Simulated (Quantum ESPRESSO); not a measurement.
Output of a Quantum ESPRESSO run (abridged):

```
     file Fe.pbe-n-rrkjus_psl.1.0.0.UPF: wavefunction(s)  3D renormalized

     Message from routine setup:
     using ibrav=0 with symmetry is DISCOURAGED, use correct ibrav instead
     G-vector sticks info
     --------------------
     sticks:   dense  smooth     PW     G-vecs:    dense   smooth      PW
     Sum        1273     847    253                29939    16361    2685

     bravais-lattice index     =            0
     lattice parameter (alat)  =       7.4819  a.u.
     unit-cell volume          =     296.1605 (a.u.)^3
     number of atoms/cell      =            4
     number of atomic types    =            2
     number of electrons       =        28.00
     number of Kohn-Sham states=           18
     kinetic-energy cutoff     =      55.0000  Ry
     charge density cutoff     =     330.0000  Ry
     scf convergence threshold =      1.0E-10
     mixing beta               =       0.4000
     number of iterations used =            8  plain     mixing
     Exchange-correlation= PBESOL
                           (   1   4  10   8   0   0   0)

     crystal axes: (cart. coord. in units of alat)
               a(1) = (   0.000000   0.707107   0.707107 )
               a(2) = (   0.707107   0.000000   0.707107 )
               a(3) = (   0.707107   0.707107   0.000000 )

     reciprocal axes: (cart. coord. in units 2 pi/alat)
               b(1) = ( -0.707107  0.707107  0.707107 )
               b(2) = (  0.707107 -0.707107  0.707107 )
               b(3) = (  0.707107  0.707107 -0.707107 )

     ./Fe.pbe-n-rrkjus_psl.1.0.0.UPF
     Pseudo is Ultrasoft + core correction, Zval =  8.0
     Using radial grid of 1191 points,  6 beta functions with:
     Q(r) pseudized with 0 coefficients

     ./Si.pbe-n-rrkjus_psl.1.0.0.UPF
     Pseudo is Ultrasoft + core correction, Zval =  4.0
     Using radial grid of 1141 points,  6 beta functions with:
     Q(r) pseudized with 0 coefficients

     atomic species   valence    mass     pseudopotential
     Fe                8.00    55.84500     Fe( 1.00)
     Si                4.00    28.08500     Si( 1.00)

     Starting magnetic structure
     atomic species   magnetization
     Fe              0.500
     Si              0.000

      8 Sym. Ops. (no inversion) found

   Cartesian axes

     site n.     atom                  positions (alat units)
         1        Fe     tau(   1) = (   1.0606602   1.0606602   1.0606602  )
         2        Fe     tau(   2) = (   0.3535534   0.3535534   0.3535534  )
         3        Fe     tau(   3) = (   0.7071068   0.7071068   0.7197357  )
         4        Si     tau(   4) = (   0.0000000   0.0000000   0.0000000  )

     number of k points=    18  Gaussian smearing, width (Ry)=  0.0073
                       cart. coord. in units 2pi/alat
        k(    1) = (   0.0000000   0.0000000   0.0000000), wk =   0.0080000
        k(    2) = (   0.1414214   0.1414214  -0.1414214), wk =   0.0640000
        k(    3) = (   0.2828427   0.2828427  -0.2828427), wk =   0.0640000
   [... 15 lines left out ...]

     Dense  grid:    29939 G-vectors     FFT dimensions: (  45,  45,  45)

     Smooth grid:    16361 G-vectors     FFT dimensions: (  36,  36,  36)

     Initial potential from superposition of free atoms

     starting charge      27.9979, renormalised to      28.0000

     Self-consistent Calculation

     iteration #  1     ecut=    55.00 Ry     beta= 0.40
     Davidson diagonalization with overlap
     ethr =  1.00E-02,  avg # of iterations =  2.0

     Threshold (ethr) on eigenvalues was too large:
     Diagonalizing with lowered threshold

     Davidson diagonalization with overlap
     ethr =  8.41E-04,  avg # of iterations =  4.0

     total energy              =    -194.09464424 Ry
     estimated scf accuracy    <       0.34939182 Ry

     total magnetization       =     6.24 Bohr mag/cell
     absolute magnetization    =     6.50 Bohr mag/cell

     iteration #  2     ecut=    55.00 Ry     beta= 0.40
     Davidson diagonalization with overlap
     ethr =  1.25E-03,  avg # of iterations =  2.4

     total energy              =    -194.15846501 Ry
     estimated scf accuracy    <       0.15236021 Ry

     total magnetization       =     6.22 Bohr mag/cell
     absolute magnetization    =     6.45 Bohr mag/cell

     iteration #  3     ecut=    55.00 Ry     beta= 0.40
     Davidson diagonalization with overlap
     ethr =  5.44E-04,  avg # of iterations =  2.6

     total energy              =    -194.16370089 Ry
     estimated scf accuracy    <       0.78117035 Ry

     total magnetization       =     5.57 Bohr mag/cell
     absolute magnetization    =     5.95 Bohr mag/cell

   [... 22 blocks of this kind left out ...]

     iteration # 26     ecut=    55.00 Ry     beta= 0.40
     Davidson diagonalization with overlap
     ethr =  1.31E-12,  avg # of iterations =  3.9

     total energy              =    -194.24504168 Ry
     estimated scf accuracy    <          2.5E-10 Ry

     total magnetization       =     5.08 Bohr mag/cell
     absolute magnetization    =     5.44 Bohr mag/cell

     iteration # 27     ecut=    55.00 Ry     beta= 0.40
     Davidson diagonalization with overlap
     ethr =  8.93E-13,  avg # of iterations =  2.0

     Magnetic moment per site  (integrated on atomic sphere of radius R)
     atom   1 (R=0.250)  charge=  6.4263  magn=  1.3183
     atom   2 (R=0.250)  charge=  6.4263  magn=  1.3183
     atom   3 (R=0.250)  charge=  6.3230  magn=  2.5538
     atom   4 (R=0.253)  charge=  2.0187  magn= -0.0546

     End of self-consistent calculation

 ------ SPIN UP ------------

          k = 0.0000 0.0000 0.0000 (  2085 PWs)   bands (ev):

     2.2997   9.3761   9.3877   9.5829   9.5829   9.6046  10.6516  10.6570
    10.6570  12.8499  12.8650  13.2999  13.2999  13.3038  13.7995  13.8008
    17.6613  18.2481

          k = 0.1414 0.1414-0.1414 (  2028 PWs)   bands (ev):

     2.8472   8.9856   9.1227   9.1346  10.2194  10.2200  10.4824  10.6541
    10.6544  12.7394  12.7649  12.8604  13.0030  13.0045  13.7260  13.7295
    16.0576  17.8817

   [... 16 blocks of this kind left out ...]

 ------ SPIN DOWN ----------

          k = 0.0000 0.0000 0.0000 (  2085 PWs)   bands (ev):

     2.3641  10.1626  10.1694  10.1694  10.7813  10.7950  12.3381  12.3444
    12.3444  14.5145  14.5145  14.5173  15.3404  15.3408  15.3424  15.3666
    17.8983  18.7167

          k = 0.1414 0.1414-0.1414 (  2028 PWs)   bands (ev):

     2.9061   9.4067  10.0554  10.0564  11.2722  11.2758  12.0182  12.2743
    12.2783  14.0016  14.1189  14.1202  15.2618  15.2834  15.3514  15.3581
    17.4082  18.3144

   [... 16 blocks of this kind left out ...]

     the Fermi energy is    14.0010 ev

!    total energy              =    -194.24504168 Ry
     estimated scf accuracy    <          1.1E-11 Ry
     smearing contrib. (-TS)   =      -0.00095107 Ry
     internal energy E=F+TS    =    -194.24409061 Ry

     The total energy is F=E-TS. E is the sum of the following terms:
     one-electron contribution =      14.23463496 Ry
     hartree contribution      =      28.41345720 Ry
     xc contribution           =     -97.90702894 Ry
     ewald contribution        =    -138.98515382 Ry

     total magnetization       =     5.08 Bohr mag/cell
     absolute magnetization    =     5.44 Bohr mag/cell

     convergence has been achieved in  27 iterations

     Forces acting on atoms (cartesian axes, Ry/au):

     atom    1 type  1   force =    -0.00000000    0.00000000    0.00721913
     atom    2 type  1   force =     0.00000000   -0.00000000    0.00721913
     atom    3 type  1   force =     0.00000000    0.00000000   -0.01732634
     atom    4 type  2   force =     0.00000000    0.00000000    0.00288808

     Total force =     0.020317     Total SCF correction =     0.000000

          total   stress  (Ry/bohr**3)                   (kbar)     P=      -74.71
  -0.00050639   0.00000000   0.00000000          -74.49        0.00        0.00
   0.00000000  -0.00050639  -0.00000000            0.00      -74.49       -0.00
  -0.00000000   0.00000000  -0.00051092           -0.00        0.00      -75.16

   JOB DONE.
```

Q: Write an input that gives this output.

A: Other spellings and defaults could give the same log, and not every line can be read from it. The input that was run (DFT, PBEsol, plane waves, PSlibrary ultrasoft (PBE) pseudopotentials):

```fortran
&control
    calculation = 'scf',
    outdir = './work',
    pseudo_dir = './',
    tprnfor = .true.,
    tstress = .true.,
/
&system
    ibrav = 0,
    nat = 4,
    ntyp = 2,
    ecutwfc = 55,
    ecutrho = 330,
    occupations = 'smearing',
    smearing = 'gaussian',
    degauss = 0.0073499,
    nspin = 2,
    starting_magnetization(1) = 0.500,
    input_dft = 'pbesol',
/
&electrons
    conv_thr = 1.0d-10,
    mixing_beta = 0.4,
/
ATOMIC_SPECIES
Fe    55.8450  Fe.pbe-n-rrkjus_psl.1.0.0.UPF
Si    28.0850  Si.pbe-n-rrkjus_psl.1.0.0.UPF
CELL_PARAMETERS angstrom
   0.0000000000     2.7996270000     2.7996270000
   2.7996270000     0.0000000000     2.7996270000
   2.7996270000     2.7996270000     0.0000000000
ATOMIC_POSITIONS crystal
Fe    0.7500000000    0.7500000000    0.7500000000
Fe    0.2500000000    0.2500000000    0.2500000000
Fe    0.5089300000    0.5089300000    0.4910700000
Si    0.0000000000    0.0000000000    0.0000000000
K_POINTS automatic
5 5 5  0 0 0
```

The starting cell comes from a database of computed structures (which also holds hypothetical and non-ambient phases and stackings), without a prior relaxation at this level. Its lattice was rescaled by up to half a per cent. One atom was moved a little off its site on purpose. The magnetic order is the one reached from the typed start; others were not searched systematically. With a pressure of about -7 GPa the cell is away from its equilibrium volume at this level.
